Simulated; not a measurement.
Effect of Ga on a Sb site on InSb

Consider a 16-atom supercell of InSb in the zinc blende structure (space group F-43m, No. 216; a = 6.519 Å) at its relaxed geometry.

Modification: a neutral Ga on a Sb site, atoms relaxed at fixed cell, starting from a slightly rattled geometry.

All numbers come from PBEsol, PAW, 420 eV (no spin-orbit coupling). Γ-centred 5×5×5 mesh, Fermi–Dirac width 0.05 eV.

```json
[
 {"quantity": "pressure", "base": "0.0 GPa", "changed": "-0.8 GPa", "shift": "-0.8 GPa"},
 {"quantity": "largest displacement of a host atom from its site in the perfect cell", "base": "–", "changed": "0.14 Å", "shift": "–"},
 {"quantity": "mean distance from the defect site to its nearest host atoms", "base": "2.82 Å", "changed": "2.69 Å", "shift": "-0.136 Å"}
]
```

In so small a cell the defect repeats every few ångströms: this is an ordered compound, not a dilute defect. The final runs are not spin-polarised. The defect cell is not spin-polarised.
